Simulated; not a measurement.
CsCl-type CoGa, treated with HSE06 (PAW).

Run with plane-wave cutoff 520 eV, 12×12×12 k mesh, Fermi–Dirac smearing of a width set by the program, no spin polarisation, scalar-relativistic PAW data made under PBE.

Cell (relaxed at this level):

```
CoGa
1.0
    2.83947     0.00000     0.00000
    0.00000     2.83947     0.00000
    0.00000     0.00000     2.83947
Ga Co
1 1
Direct
  0.50000   0.50000   0.50000
  0.00000   0.00000   0.00000
```

Problem. Give the computed Young modulus, Voigt–Reuss–Hill bulk modulus and Poisson ratio.

Solution. 
Young modulus: 264 GPa
Voigt–Reuss–Hill bulk modulus: 204 GPa
Poisson ratio: 0.284

Note: hybrids on metals are sensitive to the k mesh.

Elastic constants are with the ions relaxed.

Computed values are for the static lattice.

The program is a code for electronic structure.
